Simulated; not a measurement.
The parent structure is Ti (space group P6/mmm, No. 191; a = 4.581 Å, c = 2.832 Å; a cell from a computed database, its experimental status unchecked; relaxed with 0.1 eV smearing). Axes: x lies along a and z along c of the hexagonal cell.

All numbers come from PBE (PAW; 420 eV plane waves; without spin-orbit coupling), earlier PAW set.

Now apply this change: uniaxial strain ε_yy = +1.98 %, all other strain components held at zero, atoms relaxed at fixed cell.

Question: Predict the stress tensor and what it implies for the stiffness.

Answer: Stress of the strained cell less that of the base (GPa, compression positive):
```
   -1.6     0.0     0.0
    0.0    -3.6     0.0
    0.0     0.0    -1.0
```

Then −Δσ_ii/ε with ε = 0.0198 gives secant stiffness values (nonlinear terms included at this strain): C22 ≈ 184 GPa, C12 ≈ 79 GPa and C23 ≈ 49 GPa.

No phonon test of stability was made. All final runs are without spin polarisation. This is not the structure that Ti has at room temperature and ambient pressure.
